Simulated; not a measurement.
Base system: KMgF₃ in the cubic perovskite structure (space group Pm-3m, No. 221; a = 4.0541 Å). Axes: x, y, z lie along the cube axes.

Method: PBE (PAW; 420 eV plane waves; spin-orbit coupling left out).

Strains are applied to the cell and any free atomic positions relax.

One change was made to it. Results:

| quantity | base | after |
|---|---|---|
| band gap | 6.96 eV | 6.92 eV |
| smallest direct gap | 7.28 eV | 7.24 eV |
| pressure (mean of the normal stresses, compression positive) | 0.01 GPa | -0.38 GPa |
| electron mass | 0.52 mₑ (at Γ) | 0.52 mₑ (at Γ) |

Question: Which change produced these results?
A) uniaxial strain ε_zz = +3.00 %
B) uniaxial strain ε_zz = +0.60 %
C) uniaxial strain ε_zz = +2.40 %
D) uniaxial strain ε_zz = +1.20 %

Answer: B, uniaxial strain ε_zz = +0.60 %. For comparison, the band gap in the other runs: uniaxial strain ε_zz = +1.20 % gives 6.87 eV; uniaxial strain ε_zz = +2.40 % gives 6.78 eV; uniaxial strain ε_zz = +3.00 % gives 6.74 eV.

Effective masses come from finite differences of ±0.01 Å⁻¹. Whether these cells are dynamically stable was not tested.
